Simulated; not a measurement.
Start from GaN in the zinc blende structure (space group F-43m, No. 216).

```yaml
crystal:
  lattice:
    - [0.00000, 2.27425, 2.27425]
    - [2.27425, 0.00000, 2.27425]
    - [2.27425, 2.27425, 0.00000]
  atoms:
    - { symbol: Ga, position: [0.00000, 0.00000, 0.00000] }
    - { symbol: N, position: [0.25000, 0.25000, 0.25000] }
```

Cartesian axes are those of the cell as printed.

Calculations: PBE, without spin-orbit coupling.

Before the change:

| Item | Result |
|---|---|
| Valence-band top at Γ | 0.00, 0.00, 0.00 eV |
| Volume per atom | 11.76 Å³ |
| Pressure | 0.0 kbar |

It is then changed as follows: biaxial strain −1.25 %, plane normal [111], relaxed out of plane (Cartesian); in-plane vectors clamped, the third vector and the atoms free.

Task: How does this affect the valence-band top at Γ, volume per atom and pressure?

Result: The valence-band top at Γ (three highest levels, from the VBM) becomes 0.00, 0.00, -0.12 eV (base: 0.00, 0.00, 0.00 eV); the volume per atom decreases by 0.23 Å³ to 11.53 Å³; the pressure (mean of the normal stresses, compression positive) goes from zero to 35.9 kbar.

The levels and masses belong to the bands next to the band gap. Stability against distortions was not tested. This is not the structure that GaN has at room temperature and ambient pressure.
